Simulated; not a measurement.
# The (0001) surface of hcp Ru in its 1x1 cell, outermost plane spacing 2.15 Å in the ideal cut

Calculation: PBE (plane waves to 420 eV, PAW).

Slab: 4 atoms, 6.4 Å thick at the start (thin: gaps and levels are the slab's own); k 16x16x1, smearing 0.1 eV, dipole-corrected; all atoms relaxed; start symmetry kept, larger cells not searched; no spin, no spin-orbit, no U.

The surface energy (mean of both faces) is 2.65 J/m^2. The surface energy before relaxation comes out as 2.72 J/m² and the work function of the top face comes out as 4.99 eV. The energy released by relaxation comes out as 0.056 eV. The cost is roughly 26 core-seconds.
